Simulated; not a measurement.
# InGaZnO₄ (R3m, No. 160, 7 atoms in the cell; start mp-1215688): properties by level of theory

| level (code) | equilibrium lattice constant a (Å) | lattice parameter c (Å) | bulk modulus (GPa) | cohesive energy (eV/atom) | band gap (eV) |
|---|---|---|---|---|---|
| LDA | 3.278 | 25.484 | 188 | 5.32 | 1.32 |
| PBE | 3.356 | 26.110 | 155 | 4.27 | 1.12 |
| PBEsol | 3.315 | 25.750 | 172 | 4.70 | 1.18 |
| r²SCAN | 3.311 | 25.762 | 181 | 4.46 | 1.77 |

Computed values are for a static lattice. Spin–orbit coupling is included only where a level's name says +SOC; with heavier elements it mostly lowers gaps and can invert bands.  Each level is taken at its own relaxed cell. Cutoffs differ between the levels. The program's density-functional and Hartree–Fock values are scalar-relativistic unless marked +SOC, with PAW data made under PBE.

Caveats: the bulk modulus is −V dP/dV from two relaxed cells at ±2 % in volume (LDA, PBE, PBEsol, r²SCAN); the relaxation could not lower the start's symmetry, so the cell can be a saddle point above a distorted one (LDA, PBE, PBEsol, r²SCAN). The program's density-functional and Hartree–Fock values are scalar-relativistic unless marked +SOC, with PAW data made under PBE.

Free atoms are spin-polarised, in the lowest state found; at levels without +SOC their spin–orbit coupling is left out.

The computed numbers hold no vibrational or temperature effects.

The cell is an ordered model, with Ga and Zn in separate layers. In real InGaZnO₄ (R-3m), Ga and Zn share one site at random. The start is a Materials Project structure.

The program is a quantum-chemistry and plane-wave code.
